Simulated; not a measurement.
```yaml
crystal:
  lattice:
    - [21.00000, 0.00000, 0.00000]
    - [0.00000, 21.00000, 0.00000]
    - [0.00000, 0.00000, 3.11655]
  atoms:
    - { symbol: W, position: [0.28164, 0.42392, 0.50000] }
    - { symbol: W, position: [0.28164, 0.57608, 0.50000] }
    - { symbol: W, position: [0.34947, 0.34947, 0.00000] }
    - { symbol: W, position: [0.34783, 0.50000, 0.00000] }
    - { symbol: W, position: [0.34947, 0.65053, 0.00000] }
    - { symbol: W, position: [0.42392, 0.28164, 0.50000] }
    - { symbol: W, position: [0.42458, 0.42458, 0.50000] }
    - { symbol: W, position: [0.42458, 0.57542, 0.50000] }
    - { symbol: W, position: [0.42392, 0.71836, 0.50000] }
    - { symbol: W, position: [0.50000, 0.34783, 0.00000] }
    - { symbol: W, position: [0.50000, 0.50000, 0.00000] }
    - { symbol: W, position: [0.50000, 0.65217, 0.00000] }
    - { symbol: W, position: [0.57608, 0.28164, 0.50000] }
    - { symbol: W, position: [0.57542, 0.42458, 0.50000] }
    - { symbol: W, position: [0.57542, 0.57542, 0.50000] }
    - { symbol: W, position: [0.57608, 0.71836, 0.50000] }
    - { symbol: W, position: [0.65053, 0.34947, 0.00000] }
    - { symbol: W, position: [0.65217, 0.50000, 0.00000] }
    - { symbol: W, position: [0.65053, 0.65053, 0.00000] }
    - { symbol: W, position: [0.71836, 0.42392, 0.50000] }
    - { symbol: W, position: [0.71836, 0.57608, 0.50000] }
```

Computed with PBE (plane waves to 420 eV, PAW). Mesh 1×1×20. No spin polarisation, so a magnetic state wasn't tested. Isolated but for its images some 11 Å away. A model structure. Only distortions within the start's symmetry and period were free. Values not marked SOC lack spin–orbit coupling. Buckling under compression is shut out by symmetry and the short period.

Say what this body is, and give its properties.

Bare W wire along [100], 21 atoms a period. An idealised model, cut from the bulk lattice.
| Property | Value |
|---|---|
| largest distance between nuclei across the axis | 9.71 Å |
| energy over the bulk W | +1253 meV/atom |
| PBE gap | none (under 0.01 eV) |
| work function (PBE) | 4.14 eV |
| axial stiffness dF/dε | 341 nN |
